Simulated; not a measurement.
Defect: interstitial H in spinel MgAl2O4 with all lengths changed by +1 %, charge state +1. All values below come from PBE, PAW (plane waves to 420 eV).

Cell of 56 host sites held at the strained lattice (strain from the relaxed PBE one, atoms relaxed); a 2×2×2 k-point mesh shifted by half a step; Fermi-Dirac width 0.01 eV, spin-restricted; finite-size errors left in. Static, classical nuclei. The charge state is imposed; whether it is stable for some Fermi level was not computed. Sites that were not tried may lie lower.

The step: a direct jump of one H atom (a rearrangement that moves the defect's centre by under 1 Å); the atom moves 0.67 Å along (-0.06, -0.06, 0.02) of the unit cell; the moving atom starts with neighbours Al at 2.02; Mg at 2.14; O at 1.00, O at 1.82 Å and ends with Al at 2.02; Mg at 2.14; O at 1.00, O at 1.82 Å.

Problem. What migration barrier of this step does PBE, PAW give?

Solution. 280 meV, the same both ways. At the saddle the moving atom has neighbours Al at 1.86; 2 O at 1.25 Å. The saddle point's order was not checked, and it lies on a symmetry element of the cell, where a band can be held.
